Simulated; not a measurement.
**Worked example: self-consistent single point of ZrScVNi3 (R3m, 6 atoms in the cell) in the unnamed code**

Method of the run: LDA (PW92), PAW files made with PBE (plane waves; the unnamed code).

The input file:

Unnamed-code input:
```yaml
# ZrScVNi3
crystal:
  lattice:
    - [2.54001500, 1.46647800, 3.92295000]
    - [-2.54001500, 1.46647800, 3.92295000]
    - [0.00000000, -2.93295700, 3.92295000]
  atoms:
    - { symbol: Zr, position: [0.99438000, 0.99438000, 0.99438000] }
    - { symbol: Sc, position: [0.25357000, 0.25357000, 0.25357000] }
    - { symbol: V, position: [0.62611000, 0.62611000, 0.62611000], spin: 2.0 }
    - { symbol: Ni, position: [0.62486000, 0.12620000, 0.62486000], spin: 2.0 }
    - { symbol: Ni, position: [0.62486000, 0.62486000, 0.12620000], spin: 2.0 }
    - { symbol: Ni, position: [0.12620000, 0.62486000, 0.62486000], spin: 2.0 }
basis:
  ecutwfc: 420.0 eV
kpoints:
  mp_grid: { grid: [4, 4, 4] }
hamiltonian:
  xc: lda
  pseudopotentials: { paw: { folder: ./paw }, kind: paw }
magnetization:
  spin_polarized: true
scf:
  occupations: { method: gaussian, width: 0.05 eV }
output:
  forces: true
  eigenvalues: true
  stress: true
```

Log, with long lists cut:

```
WARN dft: RAYON_NUM_THREADS=1 ignored (pool sized by the plan → 1); use --threads N
Pseudopotentials: kind: paw
Pseudopotential: Zr, paw, valence charge 12
Pseudopotential: Sc, paw, valence charge 11
Pseudopotential: V, paw, valence charge 13
Pseudopotential: Ni, paw, valence charge 18
Crystal: 6 atoms, lattice volume = 87.675 Å³
Basis set: ecut = 420 eV, 1717 PW (Γ)
Bands: 59, of which v1, the nominal top of the filled ones, is band 45 counted from 1 (44 counted from 0)
Symmetry: 6 space group operations
Space group: R3m (ITA 160), of the structure as read, at distance tolerance 4.4e-5 Å
Magnetic group: BNS 160.65 (UNI 1295), of the structure as read, at distance tolerance 4.4e-5 Å
k-points: 13 of 64 (time reversal used)
PAW frozen core: Zr, regenerated for the run's functional, and the local potential with it
PAW frozen core: Sc, regenerated for the run's functional, and the local potential with it
PAW frozen core: V, regenerated for the run's functional, and the local potential with it
PAW frozen core: Ni, regenerated for the run's functional, and the local potential with it
Initial density: superposition of atomic densities (chi_scale 0.1, normalization cell)
Starting moments: Σ|m| = 8 μB on 4 of 6 sites
Initial wavefunctions: pseudopotential atomic-orbital guess
Eigensolver: davidson
Functional: x = slater, c = lda
SCF iter   1: F=—  HF=-26350.683251 eV  |F-HF|=—  |Δ(HF+E_count)|=         —  Δρ=1.93e-1 (↑1.93e-1 ↓1.19e-1)  dr2=4.78e0  dr2_m=1.91e1  M=1.032 μB ∫|m|=1.226 μB  β_m=0.30  ethr=3.10e-3  ⟨swp⟩=5.7  Hψ=4676  notcnv=0  defer=6
Mixer restart at iter 1: flushing history
all-band conjugate gradients solve this SCF's bands
preconditioner: auto → Kerker (q_TF=auto, 2.740 Å⁻¹)
spin=Collinear: Kerker preconditioning applied to the charge; magnetization (m = ρ↑ − ρ↓) channel mixes plain (no charge-response kernel on spin).
SCF iter   2: F=—  HF=-26347.802092 eV  |F-HF|=—  |Δ(HF+E_count)|=    2.88e0  Δρ=1.22e-1 (↑1.09e-1 ↓1.22e-1)  dr2=2.43e0  dr2_m=1.04e1  M=1.030 μB ∫|m|=1.142 μB  β_m=0.61  ethr=3.10e-3  ⟨swp⟩=2.0  Hψ=2467  notcnv=0  defer=156
   [... lines left out ...]
SCF iter  11: F=—  HF=-26349.132770 eV  |F-HF|=—  |Δ(HF+E_count)|=   9.22e-7  Δρ=1.14e-5 (↑9.77e-6 ↓1.14e-5)  dr2=2.16e-7  dr2_m=1.16e-8  M=0.594 μB ∫|m|=0.609 μB  β_m=0.97  ethr=6.91e-9  ⟨swp⟩=2.0  Hψ=1945  notcnv=0  defer=165
SCF iter  12: F=—  HF=-26349.132770 eV  |F-HF|=—  |Δ(HF+E_count)|=   1.31e-7  Δρ=7.41e-6 (↑7.41e-6 ↓4.91e-6)  dr2=1.77e-7  dr2_m=2.32e-9  M=0.594 μB ∫|m|=0.609 μB  β_m=0.99  ethr=2.40e-10  ⟨swp⟩=2.0  Hψ=2314  notcnv=0  defer=165
SCF iter  13: F=—  HF=-26349.132770 eV  |F-HF|=—  |Δ(HF+E_count)|=   5.95e-9  Δρ=9.46e-7 (↑9.46e-7 ↓8.99e-7)  dr2=2.79e-9  dr2_m=9.14e-12  M=0.594 μB ∫|m|=0.609 μB  β_m=0.91  ethr=1.97e-10  ⟨swp⟩=2.0  Hψ=2310  notcnv=0  defer=165
SCF iter  14: F=-26349.132770 eV  HF=-26349.132770 eV  |F-HF|=2.88e-8  |Δ(HF+E_count)|=   1.40e-9  Δρ=3.44e-6 (↑2.95e-6 ↓3.44e-6)  dr2=2.96e-8  dr2_m=5.45e-11  M=0.594 μB ∫|m|=0.609 μB  ethr=3.10e-12  ⟨swp⟩=7.6  Hψ=5898  notcnv=0
SCF 1 converged in 14 iterations: F = -26349.132770 eV  dr2 = 2.96e-8
WARN: the starting moments were not kept: the SCF closed with an absolute magnetisation of 6.0e-1 μB, where they sum to 8 μB in size (4 sites) …
SCF converged after 14 iterations
Magnetization: 0.5944 μB (45.2972 up, 44.7028 down)
Absolute magnetization: 0.6094 μB (∫|ρ↑−ρ↓|, with the PAW one-centre terms)
Spin contamination: 0.0076 ħ² per cell (⟨S²⟩ above its minimum at these occupations)
Per-site moments (μB) at R_I (Å): [(0.031060465561277718, 1.1547400625649742), (0.01750408106587149, 1.164078397384935), (0.2499303696948518, 1.0080951392827195), (0.07013354325241083, 1.0080951392827195), (0.0701335432524111, 1.0080951392827195), [...]
Free energy (F): -26349.132770 eV
Harris-Foulkes:  -26349.132770 eV  (|F-HF|=2.88e-8)
Internal energy: -26349.123396 eV  (E = F + TS)
E sigma→0 (E₀):  -26349.128083 eV
Entropy (-TS):   -0.009374 eV (-1.562 meV/atom)
Fermi energy:    15.414665 eV
--- Per-component energies (eV) ---
  E_band       = -1344.776810
  E_kinetic    = 1841.281528
  E_local      = -12791.334917  (includes V_loc(G=0)·N_el)
  E_nonlocal   = -30.609541
  E_hartree    = 6388.826723
  E_xc         = -691.155236
  E_vxc        = -871.783304  (∫ρ·V_xc dr)
  E_paw        = -9642.072911  (= ΣΔE_a)
  E_vpaw       = -2269.966022  (= ΣTr[D̂ρ^β])
  E_aug_tail   = 0.003544  (compensation charges beyond the density's cutoff)
  E_ewald      = -11426.386423
  E_core_change = 2.323837  (= ΣΔE_core)
  E_smearing   = -0.009374  (= −TS)
  E_closure    = 0.000000  (closes the sum)
   [... lines left out ...]
  max |Σ_I F_I| component: 6.68e-6 eV/Å
--- Stress (GPa, compression-positive) ---
      -11.626315       0.000000       0.000000
        0.000000     -11.626315      -0.000000
        0.000000      -0.000000     -10.613536
  P = ⅓ Tr σ = -11.2887 GPa (-112.887 kbar)
  The stress holds the Pulay correction. Without it, at fixed plane waves, as pw.x and ABINIT print it: P = -11.3400 GPa
--- Band table (eV; the first three rows and the last of 26) ---
  k-point 0 ↑: bands = ["-87.2889", "-87.2753", "-87.2753", "-48.2887", "-48.2454", "-48.2454", "-48.2200", "-48.0733", "-48.0296", "-48.0296", "-47.9720", "-47.9720", "-47.9638", "-33.2825", "-33.0919", "-22.5502", "-22.3313", "-22.3313", [...]
  k-point 1 ↑: bands = ["-87.2871", "-87.2770", "-87.2753", "-48.3006", "-48.2687", "-48.2450", "-48.1823", "-48.0647", "-48.0281", "-48.0210", "-47.9842", "-47.9776", "-47.9672", "-33.2748", "-33.0998", "-22.5523", "-22.3316", "-22.3314", [...]
  k-point 2 ↑: bands = ["-87.2844", "-87.2798", "-87.2753", "-48.3154", "-48.2724", "-48.2447", "-48.1614", "-48.0538", "-48.0222", "-48.0043", "-48.0033", "-47.9936", "-47.9682", "-33.2664", "-33.1086", "-22.5544", "-22.3319", "-22.3315", [...]
  k-point 12 ↓: bands = ["-87.2063", "-87.1926", "-87.1926", "-48.2635", "-48.1688", "-48.1688", "-48.0041", "-47.9479", "-47.9479", "-47.9068", "-47.8902", "-47.8902", "-47.8741", "-33.2510", "-33.0889", "-22.3523", "-22.0652", "-22.0652", [...]
```

The run converged in 14 iterations.

The starting cell comes from a database of computed structures (which also holds hypothetical and non-ambient phases and stackings), without a prior relaxation at this level. The moments shrank to a small part of their start, a low-spin state that need not be the lowest. The program warned that a starting moment was not kept. With a pressure of about -11 GPa the cell is away from its equilibrium volume at this level. The unnamed code's pressure includes its estimate of the finite-basis (Pulay) stress.
